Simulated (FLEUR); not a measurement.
A self-consistent single point of Se (P3_121, 3 atoms in the cell) with FLEUR.

Method: PBE, all-electron FLAPW (FLEUR), scalar-relativistic valence with spin-orbit coupling in second variation (FLEUR).

```
CELL_PARAMETERS angstrom
      4.54716     0.00000     0.00000
     -2.27358     3.93796     0.00000
      0.00000     0.00000     5.02560
ATOMIC_POSITIONS crystal
  Se 0.21789 0.00000 0.33333
  Se 0.00000 0.21789 0.66667
  Se 0.78211 0.78211 0.00000
```

Reference input (self-consistent single point, DFT, PBE, all-electron FLAPW (FLEUR), scalar-relativistic valence): Kmax = 3.8 1/bohr; GmaxXC = 15.2 1/bohr; xcFunctional = pbe; jspins = 1; l_soc = F; mode = hist; fermiSmearingEnergy = 0.0001 Htr; mesh (inpgen div1-3) = 7 7 6; inpgen gamma flag = true; Gmax = 15.2 1/bohr; numbands = 0; maxIterBroyd = 40. This run's input differs from it in these lines:

```diff
@@ -16,2 +16,3 @@
 &kpt div1=7 div2=7 div3=6 gamma=t /
+&soc 0.0 0.0 /
 &end /
@@ -29,5 +30,5 @@
       <magnetism jspins="1"/>
-      <soc l_soc="F" theta="0.0" phi="0.0" spav="F"/>
+      <soc l_soc="T" theta="0.0" phi="0.0" spav="F"/>
       <expertModes spex="0" secvar="F"/>
-      <geometryOptimization l_f="T" forcealpha="1.0" forcemix="BFGS" epsdisp="0.00001" epsforce="0.00001"/>
+      <geometryOptimization l_f="F" forcealpha="1.0" forcemix="BFGS" epsdisp="0.00001" epsforce="0.00001"/>
       <ldaU l_linMix="F" mixParam="0.05" spinf="1.0"/>
```

Log, with long lists cut:

```
 Iteration:     1   Distance:       4.69417894 me/bohr^3
 Iteration:     2   Distance:       4.43651386 me/bohr^3
 Iteration:     3   Distance:       1.21839623 me/bohr^3
 Iteration:     4   Distance:       0.38565046 me/bohr^3
 Iteration:     5   Distance:       0.18424173 me/bohr^3
   [... 4 lines left out ...]
 Iteration:    10   Distance:       0.00056256 me/bohr^3
 Iteration:    11   Distance:       0.00007237 me/bohr^3
 Iteration:    12   Distance:       0.00005369 me/bohr^3
 Iteration:    13   Distance:       0.00000972 me/bohr^3
 Run finished successfully
 Stop message:
   all done

[file out, last iteration]
             iter=     13
[...]
          total density-effective poten   -1.1691780375E+04
          total charge density-energy d   -2.6406873716E+02
 Updated energy parameters for spin:           1
[...]
 fermi energy and band-weighting factors:
   [... 16 lines left out ...]

[...]
FERMIE:
          first approx. to ef    (T=0)  :   0.133666 htr   (energy of the highest occ. eigenvalue)
          number of occ. states  (T=0)  :       4896
          first approx. to seigv (T=0)  :-100.730887 htr
          sum of weights of occ. states :  48.000000
          sum of semicore charge        :   0.000000 e
FERHIS:  Fermi-Energy by histogram:
          bandgap                     :   0.044668 htr
   [... lines left out ...]
          charge neutrality (T=0)     :   0.000000    (zero if the highest occ. eigenvalue is "entirely" occupied)
 ---->    free energy=                     -7290.6996635190 htr
   [... lines left out ...]
---->    distance of charge densities for spin  1                 it=   13:     0.000010 me/bohr**3
GENERALIZED ANDERSON MIXING: alpha=   0.05000 History-length=12
     ******* it= 13  is completed********
```

The run converged in 13 iterations. Against the reference run the gap on the mesh goes from 1.247 to 1.215 eV.

The starting cell comes from a database of computed structures (which also holds hypothetical and non-ambient phases and stackings), without a prior relaxation at this level. Its lattice was rescaled by a random factor within 2.5 % of one. Values depend on the basis (sphere radii, cutoffs, local orbitals), which need not be converged.

Cost on one core of a shared machine: roughly 8 min.
